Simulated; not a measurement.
The reference is SnO₂ in the rutile structure (space group P4_2/mnm, No. 136; a = 4.759 Å, c = 3.200 Å). Axes: x, y, z lie along a, b, c of the conventional cell.

Method: r2SCAN, no SOC, earlier PAW set.

Strains are applied to the cell and any free atomic positions relax; under biaxial strain the out-of-plane vector relaxes too.

One change was made to it. Results:

The shortest interatomic distance drops by 0.0423 Å, from 2.059 Å to 2.016 Å; the band gap rises by 0.43 eV (1.79 eV → 2.22 eV); the pressure (mean of the normal stresses, compression positive) goes from zero to 8.33 GPa; the gap character is still direct at Γ; the electron mass (principal values) becomes 0.21, 0.25, 0.26 mₑ (at Γ) (base: 0.20, 0.23, 0.23 mₑ (at Γ)).

Task: Name the change that was made.
A) biaxial strain −2.02 %, plane normal [001], relaxed out of plane
B) strain tensor (xx, yy, zz, yz, xz, xy) = (+0.31, −1.12, −2.39, −0.96, +0.31, +1.41) %
C) uniaxial strain ε_yy = +3.37 %
D) strain tensor (xx, yy, zz, yz, xz, xy) = (+2.30, +1.05, −1.29, −0.23, −0.50, +0.56) %

Result: B, strain tensor (xx, yy, zz, yz, xz, xy) = (+0.31, −1.12, −2.39, −0.96, +0.31, +1.41) %. For comparison, the band gap in the other runs: uniaxial strain ε_yy = +3.37 % gives 1.48 eV; strain tensor (xx, yy, zz, yz, xz, xy) = (+2.30, +1.05, −1.29, −0.23, −0.50, +0.56) % gives 1.66 eV; biaxial strain −2.02 %, plane normal [001], relaxed out of plane gives 2.01 eV.

Effective masses come from finite differences of ±0.01 Å⁻¹. Whether these cells are dynamically stable was not tested. k-point labels follow each cell's own Brillouin zone.
